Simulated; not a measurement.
The reference is MoS₂ in the 3R-MoS2 type structure (space group R3m, No. 160; a = 3.1754 Å, c = 18.5860 Å (hexagonal axes); layered, stacked along the Cartesian z axis).

Level of theory: r2SCAN+rVV10 (PAW, spin-orbit coupling left out), earlier PAW set.

Base values:

The smallest direct gap comes out as 1.79 eV. The band gap comes out as 1.02 eV.

One thing is altered: a free-standing slab of 4 layers (12 atoms, 3 a layer) is cut normal to the stacking axis, with 15 Å of vacuum and the in-plane cell relaxed.

### Question
Predict the new smallest direct gap, gap character, valence-band top at Γ, band gap and electron mass.

### Answer
The smallest direct gap shrinks by 0.13 eV (1.79 eV → 1.66 eV); the gap character is indirect, Γ → K; the valence-band top at Γ (three highest levels, from the VBM) is 0.00, -0.21, -0.54 eV; the band gap stays essentially unchanged (1.02 eV against 1.03 eV); the electron mass (in plane) comes out as 0.44 mₑ (at K).

Masses are band curvatures over ±0.01 Å⁻¹ around the edge. Stability against distortions was not tested. k-point labels follow each cell's own Brillouin zone.
